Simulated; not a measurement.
MoTe₂ (a single layer with vacuum between its periodic images; P-6m2, No. 187, 3 atoms in the cell; start mp-1023935; a measured phase of this formula has another space group), treated with r²SCAN (PAW).

Numerical settings: plane-wave cutoff 500 eV, 12×12×1 k mesh (along the axes of the cell as run), Fermi–Dirac smearing 0.05 eV, no spin polarisation, scalar-relativistic PAW data made under PBE.

Cell (relaxed at this level):

```cif
data_MoTe2
_chemical_formula_sum 'Te2 Mo1'
_space_group_name_H-M_alt 'P-6m2'
_space_group_IT_number 187
_space_group_name_Hall 'P -6 2'
_cell_length_a 3.56023
_cell_length_b 3.56023
_cell_length_c 17.52406
_cell_angle_alpha 90.000
_cell_angle_beta 90.000
_cell_angle_gamma 120.000
loop_
_atom_site_label
_atom_site_type_symbol
_atom_site_symmetry_multiplicity
_atom_site_Wyckoff_symbol
_atom_site_fract_x
_atom_site_fract_y
_atom_site_fract_z
_atom_site_occupancy
Te1 Te 2 h 0.33333 0.66667 0.10214 1
Mo1 Mo 1 a 0.00000 0.00000 0.00000 1
```

Task: Estimate the band gap that the calculation returns.

Result: 
* **band gap**: 1.12 eV (on the SCF k mesh)

Note: the relaxation could not lower the start's symmetry, so the cell can be a saddle point above a distorted one; the cell holds one isolated layer, so its length c sets the vacuum and is no layer spacing of the bulk crystal, and the gap is that of the monolayer.

Spin–orbit coupling is not included; it splits the valence band edge at K and so lowers the gap of this monolayer somewhat.

The computed numbers hold no vibrational or temperature effects.

A start named mp-… is a Materials Project structure, which need not be a measured phase.
